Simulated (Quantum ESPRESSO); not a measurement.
Several settings converged on the (100) slab of CaO (cut from a parent of space group no. 225; 8 atoms in the cell)

```
CELL_PARAMETERS angstrom
      3.41139     0.00000     0.00000
     -3.41139     3.41139     0.00000
      0.00000     0.00000    21.23662
ATOMIC_POSITIONS crystal
  Ca 0.00000 0.00000 0.44321
  Ca 0.00000 0.50000 0.32962
  Ca 0.00000 0.00000 0.67038
  Ca 0.00000 0.50000 0.55679
  O  0.00000 0.00000 0.32962
  O  0.00000 0.50000 0.44321
  O  0.00000 0.00000 0.55679
  O  0.00000 0.50000 0.67038
```

Base method: PBE, GBRV 1.5 ultrasoft (PBE) pseudopotentials (plane waves; Quantum ESPRESSO 7.5).

Base settings: ecutwfc = 40 Ry; ecutrho = 200 Ry; occupations = smearing; smearing = fermi-dirac; degauss = 0.00147 Ry; mixing_mode = local-TF; potentials = {Ca: ca_pbe_v1.uspp.F.UPF, O: o_pbe_v1.2.uspp.F.UPF}; K_POINTS = automatic 5 5 1 0 0 0; conv_thr = 1e-11 Ry; mixing_beta = 0.4.

The count of work is k-points × plane waves × bands × iterations; it is no time. Core times come from one kind of shared machine, to one figure; runs under 30 s give none.

**The vacuum**

The mesh stays at the base's, so the ladder's end is converged at best in this setting alone.

Only quantities that move along the ladder and can be compared are tabulated.

```tsv
vacuum between outermost atoms (Å)	free energy less the last step's (meV/atom)	largest difference of a force vector from the last step's (eV/Å)	gap on the mesh (eV)	count of work / last	core time / last (rough)
3.0	-65.35	0.473	3.681	0.15	0.2
5.0	-1.75	0.023	2.628	0.20	0.3
14.0	0.00	0.001	2.892	0.42	0.4
30.0	0.00	0.000	2.924	1.0	1
```

Smallest vacuum between outermost atoms (Å) that holds the free energy within 0.5 meV/atom of the last step, with all finer ones: 14.0, at 0.42 of the last step's count of work and about 0.4 of the last step's time; the step before is off by 1.7 meV/atom.

Smallest vacuum between outermost atoms (Å) that holds the forces within 0.005 eV/Å of the last step, with all finer ones: 14.0, at 0.42 of the last step's count of work and about 0.4 of the last step's time; the step before is off by 0.023 eV/Å.

Smallest vacuum between outermost atoms (Å) that holds the gap on the mesh within 0.05 eV: not settled: the last two steps still differ by 0.032 eV, over half the tolerance, so the ladder does not show it.

**The depth of the slab**

On a (100) slab of CaO (cut from a parent of space group no. 225; 4 atoms in the cell), and deeper slabs.

The mesh stays at the base's, so the ladder's end is converged at best in this setting alone.

Only quantities that move along the ladder and can be compared are tabulated.

| atoms | gap on the mesh (eV) | count of work / last | core time / last (rough) |
|---|---|---|---|
| 4 | 2.627 | 0.037 | 0.05 |
| 8 | 2.892 | 0.10 | 0.09 |
| 20 | 2.965 | 1.0 | 1 |

Smallest size that holds the gap on the mesh within 0.1 eV: not settled: the last two steps still differ by 0.072 eV, over half the tolerance, so the ladder does not show it.

On the base run: the starting cell has typed, rounded lattice constants, without a prior relaxation at this level. The slab is cut from that crystal, and its faces are unrelaxed. Its lattice was rescaled by up to half a per cent. Spin polarisation is off, though cut faces can carry moments; a gap of a slab can lie between surface states.
